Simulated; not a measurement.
```xyz
50
Lattice="19.5000 0.0000 0.0000 0.0000 19.5000 0.0000 0.0000 0.0000 4.0897" Properties=species:S:1:pos:R:3 pbc="T T T"
Mg     5.6124     5.6124     0.0000
O      5.5433     5.5433     2.0449
O      5.4690     7.6557     0.0000
Mg     5.5094     7.6410     2.0449
Mg     5.4973     9.7500     0.0000
O      5.4445     9.7500     2.0449
O      5.4690    11.8443     0.0000
Mg     5.5094    11.8590     2.0449
Mg     5.6124    13.8876     0.0000
O      5.5433    13.9567     2.0449
O      7.6557     5.4690     0.0000
Mg     7.6410     5.5094     2.0449
Mg     7.6391     7.6391     0.0000
O      7.6397     7.6397     2.0449
O      7.6243     9.7500     0.0000
Mg     7.6190     9.7500     2.0449
Mg     7.6391    11.8609     0.0000
O      7.6397    11.8603     2.0449
O      7.6557    14.0310     0.0000
Mg     7.6410    13.9906     2.0449
Mg     9.7500     5.4973     0.0000
O      9.7500     5.4445     2.0449
O      9.7500     7.6243     0.0000
Mg     9.7500     7.6190     2.0449
Mg     9.7500     9.7500     0.0000
O      9.7500     9.7500     2.0449
O      9.7500    11.8757     0.0000
Mg     9.7500    11.8810     2.0449
Mg     9.7500    14.0027     0.0000
O      9.7500    14.0555     2.0449
O     11.8443     5.4690     0.0000
Mg    11.8590     5.5094     2.0449
Mg    11.8609     7.6391     0.0000
O     11.8603     7.6397     2.0449
O     11.8757     9.7500     0.0000
Mg    11.8810     9.7500     2.0449
Mg    11.8609    11.8609     0.0000
O     11.8603    11.8603     2.0449
O     11.8443    14.0310     0.0000
Mg    11.8590    13.9906     2.0449
Mg    13.8876     5.6124     0.0000
O     13.9567     5.5433     2.0449
O     14.0310     7.6557     0.0000
Mg    13.9906     7.6410     2.0449
Mg    14.0027     9.7500     0.0000
O     14.0555     9.7500     2.0449
O     14.0310    11.8443     0.0000
Mg    13.9906    11.8590     2.0449
Mg    13.8876    13.8876     0.0000
O     13.9567    13.9567     2.0449
```

The numbers are results of PBE (plane waves to 420 eV, PAW), not measurements. Mesh 1×1×8. No spin polarisation. Isolated but for its images some 11 Å away. An idealised model, cut from the bulk lattice. Only distortions within the start's symmetry and period were free.

Q: Tabulate the two highest filled and two lowest empty levels along the axis, from the valence top.

A: 
```
k (2π/c)  v2 (eV)  v1 (eV)  c1 (eV)  c2 (eV)
--------  -------  -------  -------  -------
0.000       -0.08     0.00     3.53     3.87
0.042       -0.10    -0.01     3.56     3.88
0.083       -0.08    -0.04     3.64     3.94
0.125       -0.05    -0.05     3.76     4.04
0.167       -0.05    -0.05     3.92     4.16
0.208       -0.07    -0.07     4.10     4.32
0.250       -0.09    -0.09     4.31        –
0.292       -0.10    -0.10        –        –
0.333       -0.11    -0.10        –        –
0.375       -0.12    -0.11        –        –
0.417       -0.12    -0.12        –        –
0.458       -0.10    -0.10        –        –
0.500       -0.10    -0.10        –        –
```
A dash stands for levels within 1 eV of the vacuum level or above it.
